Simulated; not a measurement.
A calculation on Be5Au (F-43m, No. 216) returned lattice constant a 6.012 Å, cohesive energy 4.12 eV/atom, formation enthalpy -0.090 eV/atom.

### Question
Which level of theory produced these numbers?
A. r²SCAN-D4
B. PBE-D3(BJ)
C. PBEsol-D3(BJ)
D. PBE0

### Answer
B, PBE-D3(BJ)

The others give: PBE0 6.090 Å, 3.66 eV/atom, -0.093 eV/atom; PBEsol-D3(BJ) 5.992 Å, 4.40 eV/atom, -0.118 eV/atom; r²SCAN-D4 6.082 Å, 3.90 eV/atom, -0.088 eV/atom.

Unless a cell is named, each level is at its own relaxed cell (PBE-D3(BJ) 9.05, PBE0 9.41, PBEsol-D3(BJ) 8.96, r²SCAN-D4 9.37 Å³/atom).

The program's density-functional and Hartree–Fock values are scalar-relativistic unless marked +SOC, with PAW data made under PBE.
